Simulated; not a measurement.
A computed series for Mn3N2: magnetic orders

The parent structure is Mn₃N₂ (space group P-3m1, No. 164; a = 2.8350 Å, c = 6.3320 Å; ferrimagnetic). This is a hypothetical structure, not the known tetragonal phase of Mn₃N₂.

Each order is relaxed in cell and atoms; arrows give the starting signs on the magnetic atoms.

Method: PBEsol (PAW, spin-orbit coupling left out).

Notes on the quantities. energy relative to the base: σ→0; to 0.01 eV only: unlike meshes or grids.

```json
[
 {"variant": "base", "volume per atom": "8.81 Å³", "energy relative to the base": "0.00 eV/atom"},
 {"variant": "↑↓↓↑↓↑ start, q = (0, 0, 1/2), 10 atoms", "volume per atom": "8.74 Å³", "energy relative to the base": "-0.01 eV/atom"},
 {"variant": "↑↑↑↓↓↓ start, q = (0, 0, 1/2), 10 atoms", "volume per atom": "8.81 Å³", "energy relative to the base": "0.00 eV/atom"},
 {"variant": "non-magnetic", "volume per atom": "8.69 Å³", "energy relative to the base": "+0.07 eV/atom"}
]
```

The magnetic state is the one reached from the starting moments; the real material's order can differ, and small cells can't hold many antiferromagnetic ones. No phonon test of stability was made. Seeded moments were not kept for ↑↓↓↑↓↑ start, q = (0, 0, 1/2), 10 atoms, the base and ↑↑↑↓↓↓ start, q = (0, 0, 1/2), 10 atoms. The ↑↑↑↓↓↓ start fell back to the base's own ferrimagnetic state, with a 5-atom cell, so its row is no separate magnetic order. The base started in C2/m and relaxed to P-3m1 at this level. Spin-polarised in the final run: ↑↓↓↑↓↑ start, q = (0, 0, 1/2), 10 atoms, base and ↑↑↑↓↓↓ start, q = (0, 0, 1/2), 10 atoms; the other runs are not.
